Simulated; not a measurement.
Start of a relaxation of (Ga,In)As alloy cell GaIn3As4 (zinc blende start), prepared with a machine-learned potential:

```xyz
32
Lattice="-6.0836 6.0836 6.0836 6.0836 -6.0836 6.0837 6.0837 6.0837 -6.0837" Properties=species:S:1:pos:R:3 pbc="T T T"
In     6.0504     3.0629    -3.0093
In     6.1344     0.0385    -0.0154
In     6.1180    -3.0614     3.0739
Ga     3.0488     6.1288    -3.0488
In    -0.0104     0.0221     0.0104
In     3.0098     3.0223    -0.0344
In     2.9884    -0.0026     3.0528
In     6.1711     3.0248     3.0131
Ga     3.0609    -3.0303     6.1562
In    -0.0390     5.9896     0.0390
Ga    -0.0726     3.0533     3.0227
In     3.0308     6.0810     3.0952
In     0.0153     0.0384     6.0329
In     3.0093     3.0628     6.1169
Ga    -3.0032     6.0391     3.0032
In    -3.0132     3.0248     5.9961
As     1.6029    -1.6200     4.6692
As     7.7723     1.5142     1.5094
As     1.6085     4.6646    -1.6085
As    -1.5094     1.5142     4.3950
As     1.4229     1.6154     1.6005
As     4.5741     4.5624     1.5093
As     4.5779     1.5279     4.5717
As    -4.4912     4.6654     4.4912
As    -1.6015     4.4787     1.6015
As     1.5120     7.6115     1.5058
As     1.4145     4.4636     4.4807
As     4.4831    -4.4682     4.6607
As     1.6006     1.4251     7.6881
As     4.4848     4.6507    -4.4848
As     4.4792     1.4251    -1.6006
As     4.5743    -1.5212     1.5096
```

The numbers are results of PBE (plane waves to 420 eV, PAW), not measurements. Scalar-relativistic, without spin–orbit coupling. Its k-point mesh 3×3×3, Fermi–Dirac width 0.01 eV.

Held fixed: nothing of the cell; free forces relaxed under 0.03 eV/Å.

Problem. What does it relax into, and how much energy is released?

Solution. The energy falls by 0.056 eV, and the end has space group Cm, which the start had and the run cannot lower.

```xyz
32
Lattice="-6.0792 6.0745 6.0792 6.0755 -6.0750 6.0759 6.0796 6.0755 -6.0796" Properties=species:S:1:pos:R:3 pbc="T T T"
In     6.0536     3.0333    -3.0110
In     6.0963    -0.0091    -0.0302
In     6.1089    -3.0297     3.0645
Ga     3.0784     6.1286    -3.0784
In    -0.0261     0.0574     0.0261
In     3.0114     3.0454    -0.0334
In     3.0113    -0.0012     3.0733
In     6.1518     3.0408     3.0102
Ga     3.0633    -3.0485     6.1525
In    -0.0176     6.0325     0.0176
Ga    -0.0765     3.0265     3.0122
In     3.0027     6.0739     3.0642
In     0.0265    -0.0096     6.0589
In     3.0073     3.0328     6.1015
Ga    -3.0231     6.0223     3.0231
In    -3.0139     3.0404     6.0033
As     1.6019    -1.6322     4.6640
As     7.7360     1.5006     1.4907
As     1.6109     4.6788    -1.6109
As    -1.4944     1.5001     4.4191
As     1.4404     1.6140     1.6000
As     4.5598     4.5571     1.5134
As     4.5821     1.5412     4.5636
As    -4.5109     4.6638     4.5109
As    -1.5838     4.4831     1.5838
As     1.5123     7.6162     1.4934
As     1.4119     4.4428     4.4735
As     4.4754    -4.4610     4.6355
As     1.5851     1.4244     7.6829
As     4.4960     4.6285    -4.4960
As     4.4722     1.4249    -1.5888
As     4.5621    -1.5179     1.5162
```
